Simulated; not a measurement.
Step by step: formation energy of Mo2HO6 (Pmc2₁) from the elements

Consider the formation energy of Mo2HO6 (Pmc2₁) from the elements. Reaction: 2 Mo (bcc) + 1/2 H2 (gas) + 3 O2 (gas) → Mo2HO6 (Pmc2₁). Negative: the products are lower in energy. The value is per atom of the solid.

Mo2HO6 (Pmc2₁), 18 atoms in the cell; this is a structure built by hand that this text hasn't matched to a measured one; metallic (partly filled levels) with PBE; spin state with PBE: run without spin. Conventional cell: a = 3.7316 Å, b = 3.7795 Å, c = 15.9201 Å, α = 90.00°, β = 90.00°, γ = 90.00°.

Method: PAW, neutral cells at 0 K with nuclei at rest, on structures from PBE+D3(BJ). The program runs with its default PAW set. Other levels take these structures. The lattices are those relaxed with PBE+D3(BJ), so at other levels the solids can be strained, which adds to the spread. Larger cells are relaxed on a coarser mesh till forces fall under 0.03 eV/Å, which some starts already meet. A dispersion term (D3(BJ), or D4 for r2SCAN) was computed beside these levels and is taken off wherever the name lacks it. No Hubbard U is applied.

Total energies of the cells in eV, at zero smearing width. They compare only within one column; the weights balance every element.

| cell | atoms | weight | r2SCAN | LDA |
|---|---|---|---|---|
| Mo2HO6 (Pmc2₁) | 18 | +1 | -26727.47895 | -26067.01476 |
| Mo (bcc) | 1 | −4 | -4967.59293 | -4842.85524 |
| H2 (gas) | 2 | −1 | -31.88988 | -30.95272 |
| O2 (gas) | 2 | −6 | -1131.96020 | -1104.69203 |

r2SCAN: (-26727.47895) − 4 × (-4967.59293) − (-31.88988) − 6 × (-1131.96020) = -33.456 eV; dividing by 18 atoms gives -1.86 eV/atom.

LDA: (-26067.01476) − 4 × (-4842.85524) − (-30.95272) − 6 × (-1104.69203) = -36.489 eV; dividing by 18 atoms gives -2.03 eV/atom.

What follows from the r2SCAN value: A formula unit of Mo2HO6 has 9 atoms, so it forms with -1.8587 × 9 = -16.728 eV, or -1614.0 kJ/mol at 96.485 kJ/mol per eV.
